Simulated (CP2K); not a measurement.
How far to go with the cutoff of the density grid: BaGaSnH (P3m1, 4 atoms in the cell)

```
CELL_PARAMETERS angstrom
      4.63239     0.00000     0.00000
     -2.31619     4.01176     0.00000
      0.00000     0.00000     5.42507
ATOMIC_POSITIONS crystal
  Ba 0.33333 0.66667 0.00907
  Ga 0.00000 0.00000 0.41329
  Sn 0.66667 0.33333 0.54075
  H  0.00000 0.00000 0.08981
```

Method: LDA (Pade form), GPW, DZVP-MOLOPT-SR-GTH basis, GTH-PADE potentials (GTH_POTENTIALS) run with CP2K.

Base settings: CUTOFF = 600 Ry; REL_CUTOFF = 60 Ry; SMEAR/METHOD = FERMI_DIRAC; ELECTRONIC_TEMPERATURE = 1160.45 K; KPOINTS/SCHEME = MONKHORST-PACK 2 2 2; GAMMA_CENTERED = T; XC_FUNCTIONAL = PADE; Ba/BASIS_SET = DZVP-MOLOPT-SR-GTH-q10; Ba/POTENTIAL = GTH-PADE-q10; Ga/BASIS_SET = DZVP-MOLOPT-SR-GTH-q13.

The mesh stays at the base's, so the ladder's end is converged at best in this setting alone.

Only quantities that move along the ladder and can be compared are tabulated.

Core times come from one kind of shared machine, to one figure; runs under 30 s give none. They jump up and down between neighbouring steps, so they don't show what a finer grid costs.

The starting cell comes from a database of computed structures (which also holds hypothetical and non-ambient phases and stackings), without a prior relaxation at this level. Its lattice was rescaled by up to half a per cent. One atom was moved a little off its site on purpose. Values carry the incompleteness of an atom-centred basis. Without a gap this mesh is coarse (it stands for a supercell whose shortest vector is 9 Å).

| CUTOFF | largest difference of a force vector from the last step's (eV/Å) | core time / last (rough) |
|---|---|---|
| 360 Ry | 0.022 | 0.6 |
| 420 Ry | 0.021 | 0.4 |
| 480 Ry | 0.021 | 0.9 |
| 540 Ry | 0.000 | 0.5 |
| 600 Ry | 0.004 | 0.8 |
| 660 Ry | 0.003 | 0.5 |
| 720 Ry | 0.003 | 0.5 |
| 810 Ry | 0.002 | 0.7 |
| 900 Ry | 0.001 | 0.6 |
| 1050 Ry | 0.000 | 0.6 |
| 1200 Ry | 0.000 | 1.0 |
| 1440 Ry | 0.000 | 1 |

Coarsest CUTOFF that holds the forces within 0.005 eV/Å of the last step, with all finer ones: 540 Ry; the step before is off by 0.021 eV/Å. The 0.000 at 540 Ry is chance agreement, since the next finer grid is off by 0.004 eV/Å.

Left out of this page: 5 runs of the series unsound by tests on forces, stress, charge or solver warnings.
